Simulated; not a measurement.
**AlN: response to strain**

Consider AlN in the zinc blende structure (space group F-43m, No. 216; a = 4.403 Å). Axes: x, y, z lie along the cube axes.

Strains are applied to the cell and any free atomic positions relax; under biaxial strain the out-of-plane vector relaxes too.

All numbers come from PBE (PAW; 420 eV plane waves; no spin-orbit coupling).

Candidates:
(a) biaxial strain −2.00 %, plane normal [001], relaxed out of plane
(b) biaxial strain +2.00 %, plane normal [001], relaxed out of plane
(c) biaxial strain +3.00 %, plane normal [001], relaxed out of plane
(d) biaxial strain −3.00 %, plane normal [001], relaxed out of plane
(e) biaxial strain +2.50 %, plane normal [001], relaxed out of plane

### Question
Order them by out-of-plane strain, lowest first.

### Answer
(c) biaxial strain +3.00 %, plane normal [001], relaxed out of plane (-3.42 %), (e) biaxial strain +2.50 %, plane normal [001], relaxed out of plane (-2.81 %), (b) biaxial strain +2.00 %, plane normal [001], relaxed out of plane (-2.22 %), (a) biaxial strain −2.00 %, plane normal [001], relaxed out of plane (+2.01 %), (d) biaxial strain −3.00 %, plane normal [001], relaxed out of plane (+2.95 %)

Whether these cells are dynamically stable was not tested. This is not the structure that AlN has at room temperature and ambient pressure.
